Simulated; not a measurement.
# Worked sum: surface energy of the Zr(0001) slab, the mean of its two faces

This concerns the surface energy of the Zr(0001) slab, the mean of its two faces. Reaction: 4 Zr (hcp) → cell A.

A: a slab of Zr (hcp, P6₃/mmc) cut along (0001), 4 atoms, hexagonal cell of 3.23 Å (9.0 Å²), symmetry P-3m1, 7.6 Å thick under 16 Å of vacuum, in-plane vectors held at the crystal's; planes from bottom to top: Zr × 4; all atoms within 0.5 Å of the crystal's sites, so no reconstruction; spin state with PBE: run without spin.

The program with PAW potentials; structures come from PBE relaxations, nuclei static, no net charge. The program runs with its default PAW set. Other levels take these structures. The lattices are those relaxed with PBE, so at other levels the solids can be strained, which adds to the spread.

Total energies of the cells in eV, at zero smearing width. They compare only within one column; the weights balance every element.

```json
[
 {"cell": "A: Zr(0001) slab", "atoms": "4", "weight": "+1", "PBE+D3(BJ)": "-16735.10871", "LDA": "-16307.68886"},
 {"cell": "Zr (hcp)", "atoms": "2", "weight": "−2", "PBE+D3(BJ)": "-8368.72196", "LDA": "-8154.85649"}
]
```

PBE+D3(BJ): (-16735.10871) − 2 × (-8368.72196) = 2.3352 eV; dividing by 2 × 9.039 Å² and converting at 16.022 J/m² per eV/Å² gives 2.07 J/m².

LDA: (-16307.68886) − 2 × (-8154.85649) = 2.0241 eV; dividing by 2 × 9.039 Å² and converting at 16.022 J/m² per eV/Å² gives 1.79 J/m².
